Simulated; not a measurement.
# MgH2: point defects

Take a 12-atom supercell of MgH2 in the rutile structure (space group P4_2/mnm, No. 136; a = 4.517 Å, c = 3.013 Å) at its relaxed geometry as the base.

One neutral defect a cell, atoms relaxed at fixed cell.

Level of theory: Kohn–Sham DFT with the PBE functional, run with PAW and 420 eV plane waves, scalar-relativistic without spin-orbit coupling.

```tsv
case	pressure	largest displacement of a host atom from its site in the perfect cell
perfect supercell	0.0 GPa	–
Li interstitial (started 1.64 Å from the nearest host atom)	[?]	[?]
Mg on a H site (antisite), symmetric start	12.2 GPa	0.95 Å
Zr on a Mg site, symmetric start	3.0 GPa	0.07 Å
```

Problem. What belongs in the blanks?

Solution. 
- Li interstitial (started 1.64 Å from the nearest host atom), pressure: 4.0 GPa
- Li interstitial (started 1.64 Å from the nearest host atom), largest displacement of a host atom from its site in the perfect cell: 0.34 Å

The magnetic state is the one reached from the starting moments; the real material's order can differ, and small cells can't hold many antiferromagnetic ones. The cell is small, so the values are those of an ordered compound at a high defect concentration; dilute-limit values will differ. A case with no gap was solved on a k-mesh chosen for an insulator, which is coarse for it. Defects with a symmetric start kept the site's symmetry and may sit on a saddle; the others started slightly shaken. Seeded moments were not kept for Li interstitial (started 1.64 Å from the nearest host atom) and Mg on a H site (antisite).
